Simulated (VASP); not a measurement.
# KMgF3: energy against strain

KMgF3 (cubic perovskite, Pm-3m, 13.231 Å³/atom and stress up to 0.05 GPa in the relaxed cell, cube axes along x, y and z) under a strain ε along a cube axis (axis z), the other axes held. PBE in VASP (plane waves, PAW), 600 eV, 8×8×8 Γ-centred mesh, Gaussian smearing 0.05 eV; ions are relaxed, or left where forces stay under 0.02 eV/Å, within the symmetry of each cell.

Here s stands for strain and y for E less E0.

```
strain (%)  E less E0 (meV/atom)
----------  --------------------
-1.50                       1.68
-1.00                       0.84
-0.50                       0.28
0.00                        0.00
0.50                       -0.03
1.00                        0.19
1.50                        0.65
3.00                           ?
```

Task: Using a parabola, estimate the missing y at s = 3.00 from the other rows, showing the fit.

Result: Least squares gives y = -0.003 - 0.3357·s + 0.5190·s². Residuals (row less fit): 0.012, -0.012, -0.015, 0.003, 0.011, 0.010, -0.011; standard error 0.014 (degrees of freedom: 4). Twice the quadratic coefficient over the volume, 2 × 0.5190 meV × 10⁴ × 0.1602 / 13.231 Å³, is the elastic constant C11 = 126 ± 2 GPa (± standard error of the fit, which holds the terms cut off). The linear term is far larger than the stress left in the relaxed cell allows. It is mostly Pulay stress: at a fixed cutoff the plane-wave basis changes with the cell, which puts the minimum of these energies at a small positive strain, so the shift isn't a property of the crystal. At the withheld row, y = -0.003 - 0.3357 × 3.0 + 0.5190 × 3.0² = 3.661 meV/atom. The calculation gives 3.28 meV/atom, 0.381 meV/atom below the prediction (11.5 % of the range of y in the table). The row lies outside the fitted rows, so this is an extrapolation. From the scatter of the fitted rows alone, a prediction at this place has a standard error of 0.055 meV/atom, so the miss is 6.9 times that.

A polynomial of degree 3 through the 12 other runs of the series gives 3.26 there, so most of the miss is curvature that the fit leaves out. The primitive cell can neither tilt nor turn polar against its symmetry, as such crystals can under strain. Rows are the converged runs of the series near zero and its far end, less any whose ions stayed unrelaxed beside relaxed ones; series whose fitted rows scatter by over a few per cent of the range, as at a crossing or softening among them, aren't shown in this form. Most that stay on the fit to the last digits aren't either.
